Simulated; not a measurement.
## Nb, alloy series

Take Nb in the bcc (W type) structure (space group Im-3m, No. 229; a = 3.310 Å) as the base.

The other end (x = 1) is Y in the bcc (W type) structure (space group Im-3m, No. 229; a hypothetical phase, not in the database extracts checked): 33.00 Å³/atom, gap zero; this end may not be an ambient phase.

Y replaces a fraction x of Nb; each row is one arrangement (x, atoms in the cell, starting space group or random), fully relaxed.

Computed with PBE, no spin-orbit coupling, earlier PAW set.

Notes on the quantities. mixing energy: to 0.01 eV only: unlike meshes or grids; against an end that may be hypothetical; deviation of the volume from the linear: Vegard-type) interpolation.

| case | shortest interatomic distance | mixing energy | deviation of the volume from the linear |
|---|---|---|---|
| base | 2.866 Å | – | – |
| x(Y) = 0.25, 4 atoms, Fm-3m | 2.978 Å | +0.32 eV/atom | -7.0 % |
| x(Y) = 0.5, 2 atoms, Pm-3m | 3.128 Å | +0.52 eV/atom | -7.9 % |
| x(Y) = 0.75, 4 atoms, P2/m | 3.136 Å | +0.20 eV/atom | -5.6 % |
| x(Y) = 0.75, 4 atoms, P4/mmm | 3.385 Å | +0.21 eV/atom | -6.4 % |

These are small ordered cells, not random alloys; other orderings at the same x differ. Stability against distortions was not tested. All final runs are without spin polarisation. YNb3, Y and YNb have a high density of states at the Fermi level and may be magnetic at this level. Under x(Y) = 0.75, 4 atoms, P2/m and x(Y) = 0.75, 4 atoms, P4/mmm the cell changed shape so far that it is another structure.
